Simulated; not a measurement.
Subject: the energy of one form of ZrO2 over another. The value is E(A) − E(B), in meV per atom.

A: ZrO2 (Pca2₁), 12 atoms in the cell, k-point mesh 8×8×6 on the run's own vectors.
Space group Pca2₁ (No. 29); a = 5.325 Å, b = 5.098 Å, c = 5.128 Å, α = β = γ = 90.00°

```
atom  site  symmetry       x       y       z
----  ----  --------  ------  ------  ------
Zr      4a         1  0.4695  0.7343  0.2500
O       4a         1  0.2744  0.4656  0.0016
O       4a         1  0.6356  0.0648  0.1044
```

B: ZrO2 (P4₂/nmc), 6 atoms in the cell, k-point mesh 10×10×8 on the run's own vectors.
Space group P4₂/nmc, origin choice 1 (No. 137); a = 3.6208 Å, b = 3.6208 Å, c = 5.2842 Å, α = 90.00°, β = 90.00°, γ = 90.00°

```json
[
 {"atom": "Zr", "site": "2a", "symmetry": "-4m2", "x": "0.0000", "y": "0.0000", "z": "0.0000"},
 {"atom": "O", "site": "4d", "symmetry": "2mm.", "x": "0.5000", "y": "0.0000", "z": "0.1925"}
]
```

All numbers come from an electronic-structure code, plane waves with PAW, its PAW set soft_1, cutoff 420 eV. The structures are at rest with PBE; other levels are single points on them. HSE06 runs on coarser k-point meshes, mended by the PBE difference between the two meshes. Neutral cells; Fermi-Dirac smearing of at most 0.05 eV in the solids, energies taken to zero width. The lattices are those relaxed with PBE, so at other levels the solids can be strained, which adds to the spread. A dispersion term (D3(BJ), or D4 for r2SCAN) was computed beside these levels and is taken off wherever the name lacks it. Space groups of crystals are read within 0.01 Å. Nuclei at rest; no vibrational terms. The structures are the rest points that the relaxations reached, not proven lowest.

### Question
Give the value at the level PBE.

### Answer
-12 meV/atom for A less B, so ZrO2 (Pca2₁) (A) lies lower.

### Question
What do the other levels give, and how wide is the spread?

### Answer
| Functional | value (meV/atom) | less PBE |
|---|---|---|
| HSE06 | -12 | 0 |

The levels shown span only 0 meV/atom, too little to tell them apart.
